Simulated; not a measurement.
A computed series for Mg2Sn: response to strain

Take Mg2Sn (space group Fm-3m, No. 225; a = 6.818 Å; relaxed with 0.1 eV smearing) as the base. Axes: x, y, z lie along the cube axes.

Strains are applied to the cell and any free atomic positions relax.

Method: PBE (plane waves to 420 eV, PAW, no spin-orbit coupling).

Notes on the quantities. pressure: mean of the normal stresses, compression positive; energy relative to the base: free energy F.

| change | pressure | energy relative to the base | shortest interatomic distance |
|---|---|---|---|
| base | 0.0 GPa | 0 meV/atom | 2.952 Å |
| uniaxial strain ε_zz = −2.50 % | 1.1 GPa | +3.7 meV/atom | 2.928 Å |
| uniaxial strain ε_zz = −2.00 % | 0.9 GPa | +2.4 meV/atom | 2.933 Å |
| uniaxial strain ε_zz = −1.00 % | 0.4 GPa | +0.6 meV/atom | 2.942 Å |
| uniaxial strain ε_zz = +0.50 % | -0.2 GPa | +0.1 meV/atom | 2.957 Å |
| uniaxial strain ε_zz = +1.00 % | ? | +0.6 meV/atom | ? |
| uniaxial strain ε_zz = +1.50 % | -0.6 GPa | +1.3 meV/atom | 2.967 Å |
| uniaxial strain ε_zz = +2.00 % | -0.8 GPa | +2.2 meV/atom | 2.972 Å |
| uniaxial strain ε_zz = +2.50 % | -0.9 GPa | +3.5 meV/atom | 2.977 Å |
| uniaxial strain ε_zz = +3.00 % | -1.1 GPa | +5.0 meV/atom | 2.982 Å |

### Question
Some entries are withheld; estimate them.

### Answer

- uniaxial strain ε_zz = +1.00 %, pressure: -0.4 GPa
- uniaxial strain ε_zz = +1.00 %, shortest interatomic distance: 2.962 Å

Whether these cells are dynamically stable was not tested.

The program is an electronic-structure code.
